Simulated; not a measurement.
tetragonal BaTiO3 (1 0 0) on zinc-blende GaAs (0 0 1) (film strained to the substrate, faces as cut)

A periodic stack without vacuum, tetragonal BaTiO3 (1 0 0) on zinc-blende GaAs (0 0 1) (film strained to the substrate, faces as cut): substrate slab As6Ga5, film Ba2Ti3O8, surface cells [[1, 0], [1, 1]] and [[0, 1], [-1, 0]], film strained by -3.3 and +1.9 %, faces As/As and OTi/OTi as cut (like faces can put a slab off its formula).

The start was prepared with a machine-learned potential, and the result is one local minimum, with the in-plane cell held and forces under 0.04 eV/Å; the film can end far from its bulk form.

Level of theory: PBE (plane waves to 420 eV, PAW). Scalar-relativistic, without spin–orbit coupling; PBE gaps are too small against experiment. Its k-point mesh 6×6×1, Fermi–Dirac width 0.05 eV.

- interface area = 16.5 Å²
- period = 27.02 Å
- gaps between the outermost planes at the two interfaces = 2.71 and 1.85 Å
- As–Ti contacts across the interfaces within 1.22 times the sum of covalent radii = 3, mean 2.89 Å
- As–O contacts across the interfaces within 1.22 times the sum of covalent radii = 1, mean 1.93 Å
- spin-polarised check at this geometry = falls back to no moment
- slope of the mean potential energy in the substrate = +5.3 MV/cm × e

```xyz
24
Lattice="4.0598 0.0003 0.1569 0.0002 4.0628 -0.0143 -0.9708 -1.7889 27.0074" Properties=species:S:1:pos:R:3 pbc="T T T"
As     0.2341     2.8471     3.7652
As     1.6723     0.8562     1.1585
As    -0.0649     2.8711     9.5032
As     2.0720     0.8301     6.7223
As    -0.3094     2.9198    15.2227
As     1.8491     0.8485    12.4543
Ga     0.0960     0.8201     5.2225
Ga     2.3605     2.8942     2.3900
Ga    -0.1243     0.8449    10.9584
Ga     2.0212     2.8669     8.1621
Ga     1.7733     2.8836    13.9284
Ba     1.6151     0.8001    19.9353
Ti     3.8310    -1.3494    18.1077
O      1.5475    -1.1855    18.1217
O      3.5603    -1.1458    20.2281
O      3.6649     0.9377    18.2207
Ba     1.3762     0.8503    24.0645
Ti    -0.4646    -1.2611    21.9109
O      1.3919    -1.1285    22.1681
O     -0.6611    -1.0872    24.1598
O      3.4616     0.9534    22.2246
Ti    -0.7781    -1.2693    25.9828
O      1.3287    -1.0177    26.3397
O     -0.7399     1.0324    26.0690
```
